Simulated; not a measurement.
MgO in the rock salt type, held in plane at the (001) lattices named (all of the rock salt type, also for AlN and ZnO, whose stable form is wurtzite) and relaxed along the normal at PBE; compressive side. Left out are strains over 5 %, unequal in-plane strains and gaps under 0.1 eV.

Computed with PBE (plane waves to 420 eV, PAW). No spin–orbit coupling; PBE gaps are too small against experiment.

```json
[
 {"in-plane lattice of": "AlN", "in-plane strain (%)": "-4.300", "PBE gap (eV)": "4.88"},
 {"in-plane lattice of": "VN", "in-plane strain (%)": "-3.270", "PBE gap (eV)": "4.78"},
 {"in-plane lattice of": "MgO -3 %", "in-plane strain (%)": "-3.000", "PBE gap (eV)": "4.76"},
 {"in-plane lattice of": "MgO -2 %", "in-plane strain (%)": "-2.000", "PBE gap (eV)": "withheld"},
 {"in-plane lattice of": "ZnO -3 %", "in-plane strain (%)": "-1.260", "PBE gap (eV)": "4.59"},
 {"in-plane lattice of": "MgO -1 %", "in-plane strain (%)": "-1.000", "PBE gap (eV)": "4.56"},
 {"in-plane lattice of": "ZnO -2 %", "in-plane strain (%)": "-0.2400", "PBE gap (eV)": "4.49"}
]
```

Task: Fit y = a + b x to the rows shown by least squares, with x the second column and y the third, and predict the withheld row.

Result: The fit gives a = 4.467 and b = -0.0964, with a root-mean-square miss of 0.002 on the rows shown. At x = -2.000 it predicts 4.66; the run gives 4.66, a miss of 0.00.
